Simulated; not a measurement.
**Variants of one calculation on LaTaO4 (Cmc2_1, 12 atoms in the cell)**

```
CELL_PARAMETERS angstrom
      1.96806    -7.38051     0.00000
      1.96806     7.38051     0.00000
      0.00000     0.00000     5.63431
ATOMIC_POSITIONS crystal
  La 0.83099 0.16901 0.17680
  La 0.16901 0.83099 0.67680
  Ta 0.58433 0.41567 0.20940
  Ta 0.41567 0.58433 0.70940
  O  0.69614 0.30386 0.41520
  O  0.30386 0.69614 0.91520
  O  0.66548 0.33452 0.94490
  O  0.33452 0.66548 0.44490
  O  0.53064 0.46936 0.55050
  O  0.46936 0.53064 0.05050
  O  0.08634 0.91366 0.25000
  O  0.91366 0.08634 0.75000
```

Base run A: the program with PBEsol, default PAW files made with PBE, self-consistent single point.

Its settings: basis.ecutwfc = 420 eV; kpoints.mp_grid.grid = 6 6 4; hamiltonian.xc = pbesol; hamiltonian.pseudopotentials = {kind: paw} (the program's default PAW files); scf.occupations.method = fermi_dirac; scf.occupations.width = 0.1 eV.

The starting cell comes from a database of published, mostly measured structures (it also holds non-ambient and calculated ones), without a prior relaxation at this level. Its lattice was rescaled by a random factor within 2.5 % of one. Spin-orbit coupling is off. The program's pressure includes its estimate of the finite-basis (Pulay) stress.

ΔF is the free energy per atom less that of run A. 

Run A gave: pressure (GPa) -1.64; largest force (eV/Å) 0.769; gap on the mesh (eV) 3.507; k-points 39.

Runs:
- B: scf.convergence.dr2_threshold: default (1e-07 eV) → 1e-10 eV
- C: kpoints.mp_grid.grid: 6 6 4 → 4 4 3
- D: kpoints.mp_grid.grid: 6 6 4 → 5 5 4; kpoints.mp_grid.shift: default → 0.5 0.5 0.5
- E: crystal.symmetry.detect: default → false
- F: scf.mixing.algorithm: default (the program chose MSR1) → broyden; scf.mixing.ndim: default → 2
- G: scf.mixing.preconditioner: default (the program chose Resta) → kerker; scf.mixing.q_tf: default → 1.5

Task: What does run D change against A?

Result: The free energy stays essentially unchanged (within 1 meV/atom), the pressure stays at -1.64 GPa, the largest force moves little (0.769 to 0.766 eV/Å) and the gap on the mesh goes from 3.507 to 3.547 eV.

```csv
run,ΔF (meV/atom),pressure (GPa),largest force (eV/Å),gap on the mesh (eV),k-points
A,0.00,-1.64,0.769,3.507,39
B,0.00,-1.64,0.769,3.507,39
C,-0.13,-1.65,0.760,3.497,14
D,-0.05,-1.64,0.766,3.547,18
E,0.00,-1.64,0.769,3.507,76
F,0.00,-1.64,0.769,3.507,39
G,0.00,-1.64,0.770,3.507,39
```

Keys are those of the program.
